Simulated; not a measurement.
A periodic model of liquid or glassy (it is in mid-quench) gallium oxide (Ga40O60): The frame is taken from the quench, at a set temperature of 1740 K (mean kinetic temperature of the ramp that ends there 2084 K), run with the CHGNet potential and a short-range wall. O atoms were pushed apart under 1.9 Å during the dynamics, to hinder bonds among them. The volume is set by the preparation, not predicted. It is a model cell: composition and starting density were chosen by hand, and all elements were melted together. Levels lie close to the Fermi energy in this frame, and no moments were tried. The stretch lasted under a few ps.

```
CELL_PARAMETERS angstrom
     10.69548     0.00000     0.00000
      0.00000    10.69548     0.00000
      0.00000     0.00000    10.69548
ATOMIC_POSITIONS crystal
  Ga 0.15022 0.44537 0.95210
  Ga 0.47514 0.99389 0.16189
  Ga 0.82962 0.79012 0.69384
  Ga 0.86250 0.40756 0.18086
  Ga 0.82253 0.97859 0.90168
  Ga 0.40682 0.73393 0.60286
  Ga 0.25629 0.89163 0.40964
  Ga 0.85210 0.53690 0.39367
  Ga 0.64733 0.77026 0.40630
  Ga 0.65120 0.56817 0.61803
  Ga 0.96586 0.82295 0.43978
  Ga 0.79609 0.13640 0.12489
  Ga 0.94691 0.18805 0.68123
  Ga 0.18055 0.65635 0.16783
  Ga 0.47572 0.01969 0.45398
  Ga 0.63863 0.12605 0.62362
  Ga 0.73097 0.00083 0.33666
  Ga 0.15803 0.65072 0.47403
  Ga 0.22497 0.10862 0.20113
  Ga 0.03088 0.96335 0.16216
  Ga 0.38504 0.25444 0.97217
  Ga 0.13403 0.39873 0.21550
  Ga 0.10597 0.14435 0.91700
  Ga 0.43334 0.36132 0.70421
  Ga 0.32129 0.06322 0.69825
  Ga 0.39611 0.52155 0.37916
  Ga 0.63986 0.58023 0.90549
  Ga 0.89484 0.47353 0.76357
  Ga 0.99671 0.70748 0.95160
  Ga 0.22918 0.20500 0.49446
  Ga 0.55407 0.38515 0.15765
  Ga 0.18061 0.83057 0.77776
  Ga 0.72988 0.28294 0.88831
  Ga 0.75039 0.64333 0.14246
  Ga 0.88955 0.24688 0.41443
  Ga 0.36681 0.62016 0.92837
  Ga 0.49000 0.71805 0.14794
  Ga 0.59232 0.34637 0.43631
  Ga 0.15874 0.47585 0.68912
  Ga 0.53491 0.83895 0.78695
  O  0.23086 0.49942 0.34488
  O  0.00398 0.81322 0.79935
  O  0.41700 0.84415 0.49093
  O  0.84028 0.14703 0.29118
  O  0.05598 0.19214 0.53094
  O  0.50998 0.70572 0.91113
  O  0.24801 0.72637 0.89814
  O  0.88181 0.90383 0.29310
  O  0.50537 0.01620 0.71376
  O  0.79391 0.62131 0.73601
  O  0.88066 0.27959 0.04594
  O  0.12449 0.83842 0.51368
  O  0.70715 0.36114 0.20180
  O  0.78409 0.72349 0.99006
  O  0.14283 0.96689 0.29861
  O  0.30380 0.06548 0.51608
  O  0.85568 0.87109 0.56453
  O  0.76162 0.38592 0.47146
  O  0.52836 0.24693 0.60201
  O  0.41140 0.20077 0.80345
  O  0.22289 0.32915 0.04813
  O  0.03135 0.53887 0.60954
  O  0.66970 0.80074 0.22747
  O  0.80327 0.14950 0.53924
  O  0.96750 0.10770 0.81760
  O  0.36679 0.10732 0.07119
  O  0.71159 0.13312 0.94751
  O  0.90595 0.99160 0.03342
  O  0.47184 0.64648 0.31745
  O  0.31733 0.48380 0.82256
  O  0.81982 0.32151 0.75011
  O  0.38468 0.99187 0.31209
  O  0.74121 0.46389 0.92695
  O  0.33322 0.58888 0.11073
  O  0.94550 0.37786 0.33052
  O  0.55718 0.71167 0.66816
  O  0.52917 0.32903 0.01005
  O  0.35520 0.84360 0.72210
  O  0.13257 0.10322 0.07459
  O  0.53262 0.50016 0.52153
  O  0.26850 0.33942 0.60512
  O  0.72291 0.92769 0.76834
  O  0.03011 0.53148 0.88534
  O  0.44519 0.85772 0.07164
  O  0.24038 0.23942 0.31392
  O  0.28728 0.75914 0.31193
  O  0.62731 0.05697 0.20123
  O  0.58251 0.14646 0.42935
  O  0.73100 0.63503 0.48769
  O  0.07597 0.53184 0.13113
  O  0.02725 0.66447 0.36878
  O  0.87903 0.59786 0.23310
  O  0.28171 0.60701 0.58928
  O  0.59285 0.56698 0.13697
  O  0.11231 0.29975 0.82296
  O  0.18199 0.00399 0.80388
  O  0.56463 0.49387 0.74063
  O  0.62231 0.92966 0.46372
  O  0.48146 0.37112 0.30334
  O  0.07411 0.78669 0.08132
```

Method: PBE, scalar-relativistic without spin-orbit coupling (plane waves to 420 eV, PAW). Sampling: the zone centre alone; Fermi-Dirac width 0.1 eV; no spin polarisation. One k-point is coarse where levels lie close to the Fermi energy, as here: forces can move by some tenths of an eV/Å on a denser mesh.

**Question.** What static pressure (without the ions' kinetic part) does the frame have on this sampling and cutoff?

**Answer.** 2.89 GPa

**Question.** Give the forces on the atoms.

**Answer.** 
| atom | Fx | Fy | Fz |
|---|---|---|---|
| Ga1 | 1.48 | -2.27 | -0.67 |
| Ga2 | -0.48 | 0.97 | -0.71 |
| Ga3 | 0.41 | -1.40 | 3.81 |
| Ga4 | 0.40 | -0.95 | -3.03 |
| Ga5 | -1.75 | 1.32 | -3.52 |
| Ga6 | -2.31 | -2.99 | 0.63 |
| Ga7 | 1.00 | 0.75 | -0.18 |
| Ga8 | 0.26 | -0.35 | 1.71 |
| Ga9 | -1.16 | -1.29 | -1.55 |
| Ga10 | 0.02 | -0.17 | 1.63 |
| Ga11 | -0.57 | 1.15 | -1.47 |
| Ga12 | -1.07 | 0.97 | -1.91 |
| Ga13 | -0.27 | 1.02 | -3.53 |
| Ga14 | 1.96 | 3.67 | 1.73 |
| Ga15 | -1.32 | -0.65 | -0.05 |
| Ga16 | 0.82 | -1.54 | -0.82 |
| Ga17 | 0.47 | 0.74 | -0.32 |
| Ga18 | 0.80 | -0.61 | -0.31 |
| Ga19 | 5.11 | 0.26 | 3.75 |
| Ga20 | -1.56 | -2.80 | -0.15 |
| Ga21 | -0.97 | -1.89 | -0.02 |
| Ga22 | 3.08 | -1.82 | 3.06 |
| Ga23 | -0.35 | 0.51 | -2.89 |
| Ga24 | -0.11 | 0.07 | -0.06 |
| Ga25 | 1.66 | -0.97 | 2.62 |
| Ga26 | -0.24 | -2.84 | 1.04 |
| Ga27 | -1.94 | 2.74 | -1.48 |
| Ga28 | 0.41 | 2.04 | 0.70 |
| Ga29 | -1.19 | 0.42 | -0.96 |
| Ga30 | -2.89 | 4.86 | -1.58 |
| Ga31 | -0.17 | 2.09 | 0.00 |
| Ga32 | 0.75 | 0.33 | 0.89 |
| Ga33 | 0.44 | 2.85 | 2.34 |
| Ga34 | -1.79 | 3.40 | -0.87 |
| Ga35 | -0.72 | -1.18 | 3.50 |
| Ga36 | -1.49 | -1.33 | 0.39 |
| Ga37 | -0.22 | -1.34 | 2.08 |
| Ga38 | 0.13 | -1.28 | 1.19 |
| Ga39 | 4.18 | -2.18 | 0.19 |
| Ga40 | -0.25 | 2.29 | -0.25 |
| O41 | -1.36 | 0.11 | -0.18 |
| O42 | -1.20 | -1.30 | 0.70 |
| O43 | -0.70 | 2.45 | -2.73 |
| O44 | -0.19 | -1.53 | -0.85 |
| O45 | -1.95 | 0.58 | 0.31 |
| O46 | 2.76 | -0.46 | -0.10 |
| O47 | -3.17 | 0.65 | -0.14 |
| O48 | 1.13 | -0.16 | 1.11 |
| O49 | 1.18 | -0.50 | -1.07 |
| O50 | -0.05 | -0.04 | -0.30 |
| O51 | 0.54 | 0.53 | 1.16 |
| O52 | 0.52 | -0.69 | 1.21 |
| O53 | 1.42 | -0.96 | 1.57 |
| O54 | 1.10 | -1.03 | -0.56 |
| O55 | -1.11 | 2.10 | -2.31 |
| O56 | 1.39 | -2.44 | 2.47 |
| O57 | 1.17 | 0.97 | -3.98 |
| O58 | 0.86 | 0.75 | -0.50 |
| O59 | -0.95 | 3.60 | 0.63 |
| O60 | -1.72 | 1.60 | 0.75 |
| O61 | 0.55 | 0.16 | 1.25 |
| O62 | -1.88 | -0.21 | 0.24 |
| O63 | -0.68 | -1.90 | 1.27 |
| O64 | 0.65 | -0.63 | 2.87 |
| O65 | -1.89 | -2.39 | 2.05 |
| O66 | 0.24 | 0.39 | 1.14 |
| O67 | -0.02 | -2.52 | 0.56 |
| O68 | 1.20 | 0.80 | 4.39 |
| O69 | 2.53 | 3.67 | -0.47 |
| O70 | -1.27 | -0.70 | 0.32 |
| O71 | 1.47 | -0.70 | -1.94 |
| O72 | -0.26 | 0.86 | -1.48 |
| O73 | 3.17 | -3.70 | 0.73 |
| O74 | 0.83 | 0.64 | -1.96 |
| O75 | 3.12 | 2.12 | -1.44 |
| O76 | 2.00 | 1.21 | -0.10 |
| O77 | -0.23 | -0.16 | -2.43 |
| O78 | -1.28 | 0.84 | 1.11 |
| O79 | -4.41 | -1.74 | -1.42 |
| O80 | -3.25 | -2.07 | -3.35 |
| O81 | 0.67 | 0.60 | 0.44 |
| O82 | 0.58 | -1.81 | 1.12 |
| O83 | -2.79 | 2.37 | -1.52 |
| O84 | -0.14 | -0.08 | -0.20 |
| O85 | -1.51 | 0.54 | -0.15 |
| O86 | -2.29 | -3.13 | -1.96 |
| O87 | 2.34 | 0.54 | -0.50 |
| O88 | 1.37 | 1.22 | -0.69 |
| O89 | 1.94 | 1.96 | -2.80 |
| O90 | -0.93 | -1.76 | -1.73 |
| O91 | -1.53 | 0.22 | 1.21 |
| O92 | -1.04 | -2.32 | -0.38 |
| O93 | -0.27 | 0.35 | -0.48 |
| O94 | 0.14 | 0.69 | -1.96 |
| O95 | -0.03 | 0.92 | 0.33 |
| O96 | 1.68 | 1.79 | -0.63 |
| O97 | -0.75 | -2.23 | 3.45 |
| O98 | 3.09 | -1.12 | -0.54 |
| O99 | -1.70 | 0.34 | 2.17 |
| O100 | 0.38 | 0.15 | 1.37 |
(forces in eV/Å)
